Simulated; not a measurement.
Start of a relaxation of MoTe2 on TaSe2 (TaSe2 trigonal-prismatic (1H); MoTe2 trigonal-prismatic (1H); with Se of the lower layer towards Te of the upper; layers strained to one cell):

```yaml
crystal:
  lattice:
    - [3.43743, 0.00000, 0.00000]
    - [-1.71871, 2.97690, 0.00000]
    - [0.00000, 0.00000, 28.08000]
  atoms:
    - { symbol: Se, position: [0.66667, 0.33333, 0.32051] }
    - { symbol: Ta, position: [0.33333, 0.66667, 0.38034] }
    - { symbol: Se, position: [0.66667, 0.33333, 0.44017] }
    - { symbol: Te, position: [0.00000, 0.00000, 0.55057] }
    - { symbol: Mo, position: [0.66667, 0.33333, 0.61503] }
    - { symbol: Te, position: [0.00000, 0.00000, 0.67949] }
```

Level of theory: PBE (plane waves to 420 eV, PAW). Spin–orbit coupling is left out; the runs are not spin-polarised. Its k-point mesh 15×15×1, Fermi–Dirac width 0.05 eV. A dipole correction is on.

Without a dispersion term the force test is met over a range of spacings. Held fixed: the whole cell; free forces relaxed under 0.012 eV/Å.

**Question.** What does it relax into, and how much energy is released?

**Answer.** The energy falls by 0.069 eV, and the end has space group P3m1, which the start had and the run cannot lower; the largest move of an atom within the cell is 0.402 Å (Te6).

```yaml
crystal:
  lattice:
    - [3.43743, 0.00000, 0.00000]
    - [-1.71871, 2.97690, 0.00000]
    - [0.00000, 0.00000, 28.08000]
  atoms:
    - { symbol: Se, position: [0.66667, 0.33333, 0.30757] }
    - { symbol: Ta, position: [0.33333, 0.66667, 0.36768] }
    - { symbol: Se, position: [0.66667, 0.33333, 0.42768] }
    - { symbol: Te, position: [0.00000, 0.00000, 0.56163] }
    - { symbol: Mo, position: [0.66667, 0.33333, 0.62776] }
    - { symbol: Te, position: [0.00000, 0.00000, 0.69380] }
```
